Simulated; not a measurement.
The reference is AlNi in the CsCl type structure (space group Pm-3m, No. 221; a = 2.8930 Å; non-magnetic).

Structures relaxed with PBE (PAW, no spin-orbit coupling).

Base:

Simulated powder pattern, Cu Kα1, λ = 1.54056 Å (kinematic, ideal powder, no thermal factors, no anomalous dispersion; the 14 strongest lines at most, above 2 %, up to 2θ = 90°):

| 2θ (°) | I/Imax (%) | hkl |
|---|---|---|
| 30.88 | 24 | (100) |
| 44.24 | 100 | (110) |
| 54.92 | 5.7 | (111) |
| 64.35 | 15 | (200) |
| 73.08 | 6.4 | (210) |
| 81.41 | 30 | (211) |

Now apply this change: P takes the place of Al on all its sites, then cell and atoms are relaxed.

How do the reflections move or split?


Simulated powder pattern, Cu Kα1, λ = 1.54056 Å (kinematic, ideal powder, no thermal factors, no anomalous dispersion; the 14 strongest lines at most, above 2 %, up to 2θ = 90°):

```tsv
2θ (°)	d (Å)	I/Imax (%)	hkl
30.98	2.884	18	(100)
44.38	2.039	100	(110)
55.11	1.665	4.6	(111)
64.57	1.442	15	(200)
73.34	1.290	5.0	(210)
81.72	1.177	30	(211)
```

The indices refer to each structure's own conventional cell; one index is shown for lines that coincide.

Stability against distortions was not tested. As relaxed here, NiP is a hypothetical phase, not in the database extracts checked. Starting moments died away, wholly or in part, for Al → P and the base; another magnetic solution may exist. All final runs are without spin polarisation. An odd electron count without spin: NiP and AlNi.
